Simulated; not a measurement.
Tunnelling through a barrier is set by its complex band structure: the current falls as exp(−2κd) with the smallest κ.

Consider the following.

```
CELL_PARAMETERS angstrom
      2.50580     0.00000     0.00000
     -1.25290     2.17009     0.00000
      0.00000     0.00000     7.10267
ATOMIC_POSITIONS crystal
  B  0.66667 0.33333 0.75000
  B  0.33333 0.66667 0.25000
  N  0.00000 0.00000 0.75000
  N  0.00000 0.00000 0.25000
```

The cell was relaxed by PBE-D3(BJ); by r2SCAN it stands under a pressure of -1.3 GPa.

Transport runs along the normal of the first two printed cell vectors, the (001) plane of the conventional cell.

No gap correction and no spin-orbit coupling; mid-gap is the computed energy nearest the middle.

Task: State the band gap and the smallest decay constant κ at mid-gap according to r2SCAN.

Result: Gap 4.09 eV on a 18×18×4 mesh; κ = 0.407 1/Å, at the zone centre.
